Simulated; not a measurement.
Start from Mg2Si (space group Fm-3m, No. 225; a = 6.338 Å).

It is then changed as follows: cell and atoms relaxed at a pressure of 30 GPa.

Levels (PAW): r2SCAN (500 eV, scalar-relativistic without spin-orbit coupling); HSE06+SOC (420 eV, with spin-orbit coupling).

The geometry is relaxed with r2SCAN.

| Quantity | Result |
|---|---|
| r2SCAN band gap | zero |

**Question.** Predict the band gap and valence-band top at Γ from HSE06+SOC.

**Answer.** The band gap changes from zero to 0.12 eV; the valence-band top at Γ (three highest Kramers pairs, from the VBM) comes out as 0.00, 0.00, -0.04 eV.

Single points use the geometry relaxed with r2SCAN. Their cutoffs differ, which shifts pressures a little. HSE06 gaps are upper bounds (no full band path). Differences between runs with and without spin-orbit coupling are approximate. Load acts through the strain it causes; cell and atoms are relaxed under it. Stability against distortions was not tested. Competing high-pressure phases were not computed. The runs without spin-orbit coupling are not spin-polarised. Gaps under 0.05 eV, about the width of the smearing, are given as zero. The zero or small gap of Mg2Si under pressure 30 GPa can change with the level of theory.
